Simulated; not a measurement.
Electronic density of states of amorphous Si₁₂₀O₆₀, density 2.10 g/cm³, on a 2×2×2 Γ-centred mesh with a Gaussian width of 0.1 eV; energies count from the Fermi level, whose place inside the gap is arbitrary. Cell and mesh are small, so fine structure isn't converged. Level of theory: PBE, scalar-relativistic without spin-orbit coupling (plane waves to 420 eV, PAW). Sampling: a 2×2×2 Γ-centred mesh; Fermi-Dirac width 0.02 eV; no spin polarisation. The usual formal charges leave 360 electrons over, so the level spacing at the Fermi energy parts defect or band states and needn't be the band gap. The levels at the filled edge of the gap may be band-tail or defect states. The spacing is well above the smearing width, but it is a value of this cell and mesh.

The cell was made by melting and quenching with the CHGNet potential and then relaxed with DFT. O atoms were pushed apart under 1.9 Å during the dynamics, to hinder bonds among them. The hot cell started wider than the set density and was brought back towards it in steps. It is the lowest in DFT energy of 8 quenches. It is a model cell: composition and starting density were chosen by hand, and all elements were melted together. No dispersion term was used. Its density started from a set value of 2.10 and ended at 2.10 g/cm³. The simulated quench (nominally 290 K/ps over its main leg) is rapid and tends to freeze in more defects than a deposited or slowly cooled glass has. Values belong to this one cell and scatter from quench to quench. The volume was held where the preparation left it and the shape relaxed, at a PBE pressure of -1.6 GPa (tension). Stress components on the final sampling reach 1.6 GPa. On a 2×2×2 Γ-centred mesh force components of up to 0.13 eV/Å stay, since the relaxation ran on the zone centre alone.

| E - EF (eV) | states/(eV atom) |
|---|---|
| -12.00 | 0.02 |
| -11.90 | 0.08 |
| -11.80 | 0.15 |
| -11.70 | 0.17 |
| -11.60 | 0.21 |
| -11.50 | 0.19 |
| -11.40 | 0.18 |
| -11.30 | 0.21 |
| -11.20 | 0.24 |
| -11.10 | 0.22 |
| -11.00 | 0.20 |
| -10.90 | 0.21 |
| -10.80 | 0.23 |
| -10.70 | 0.25 |
| -10.60 | 0.25 |
| -10.50 | 0.23 |
| -10.40 | 0.24 |
| -10.30 | 0.25 |
| -10.20 | 0.24 |
| -10.10 | 0.24 |
| -10.00 | 0.24 |
| -9.90 | 0.25 |
| -9.80 | 0.26 |
| -9.70 | 0.26 |
| -9.60 | 0.25 |
| -9.50 | 0.25 |
| -9.40 | 0.25 |
| -9.30 | 0.26 |
| -9.20 | 0.27 |
| -9.10 | 0.28 |
| -9.00 | 0.29 |
| -8.90 | 0.27 |
| -8.80 | 0.24 |
| -8.70 | 0.25 |
| -8.60 | 0.28 |
| -8.50 | 0.32 |
| -8.40 | 0.34 |
| -8.30 | 0.34 |
| -8.20 | 0.35 |
| -8.10 | 0.35 |
| -8.00 | 0.36 |
| -7.90 | 0.32 |
| -7.80 | 0.26 |
| -7.70 | 0.24 |
| -7.60 | 0.27 |
| -7.50 | 0.31 |
| -7.40 | 0.33 |
| -7.30 | 0.29 |
| -7.20 | 0.24 |
| -7.10 | 0.23 |
| -7.00 | 0.27 |
| -6.90 | 0.27 |
| -6.80 | 0.27 |
| -6.70 | 0.32 |
| -6.60 | 0.35 |
| -6.50 | 0.38 |
| -6.40 | 0.42 |
| -6.30 | 0.45 |
| -6.20 | 0.43 |
| -6.10 | 0.44 |
| -6.00 | 0.49 |
| -5.90 | 0.50 |
| -5.80 | 0.49 |
| -5.70 | 0.48 |
| -5.60 | 0.51 |
| -5.50 | 0.56 |
| -5.40 | 0.59 |
| -5.30 | 0.62 |
| -5.20 | 0.63 |
| -5.10 | 0.64 |
| -5.00 | 0.63 |
| -4.90 | 0.62 |
| -4.80 | 0.65 |
| -4.70 | 0.68 |
| -4.60 | 0.64 |
| -4.50 | 0.61 |
| -4.40 | 0.57 |
| -4.30 | 0.53 |
| -4.20 | 0.54 |
| -4.10 | 0.55 |
| -4.00 | 0.58 |
| -3.90 | 0.56 |
| -3.80 | 0.48 |
| -3.70 | 0.43 |
| -3.60 | 0.39 |
| -3.50 | 0.31 |
| -3.40 | 0.31 |
| -3.30 | 0.34 |
| -3.20 | 0.33 |
| -3.10 | 0.33 |
| -3.00 | 0.36 |
| -2.90 | 0.38 |
| -2.80 | 0.38 |
| -2.70 | 0.37 |
| -2.60 | 0.36 |
| -2.50 | 0.36 |
| -2.40 | 0.36 |
| -2.30 | 0.36 |
| -2.20 | 0.36 |
| -2.10 | 0.36 |
| -2.00 | 0.34 |
| -1.90 | 0.35 |
| -1.80 | 0.35 |
| -1.70 | 0.35 |
| -1.60 | 0.35 |
| -1.50 | 0.35 |
| -1.40 | 0.32 |
| -1.30 | 0.29 |
| -1.20 | 0.29 |
| -1.10 | 0.31 |
| -1.00 | 0.27 |
| -0.90 | 0.18 |
| -0.80 | 0.15 |
| -0.70 | 0.14 |
| -0.60 | 0.11 |
| -0.50 | 0.09 |
| -0.40 | 0.13 |
| -0.30 | 0.11 |
| -0.20 | 0.08 |
| -0.10 | 0.05 |
| 0.00 | 0.01 |
| 0.10 | 0.04 |
| 0.20 | 0.09 |
| 0.30 | 0.11 |
| 0.40 | 0.14 |
| 0.50 | 0.13 |
| 0.60 | 0.15 |
| 0.70 | 0.17 |
| 0.80 | 0.21 |
| 0.90 | 0.23 |
| 1.00 | 0.23 |
| 1.10 | 0.26 |
| 1.20 | 0.28 |
| 1.30 | 0.30 |
| 1.40 | 0.32 |
| 1.50 | 0.33 |
| 1.60 | 0.34 |
| 1.70 | 0.34 |
| 1.80 | 0.37 |
| 1.90 | 0.39 |
| 2.00 | 0.43 |
| 2.10 | 0.45 |
| 2.20 | 0.44 |
| 2.30 | 0.42 |

The level spacing at the Fermi energy on this mesh is 0.26 eV; the broadening fills part of it in the curve.
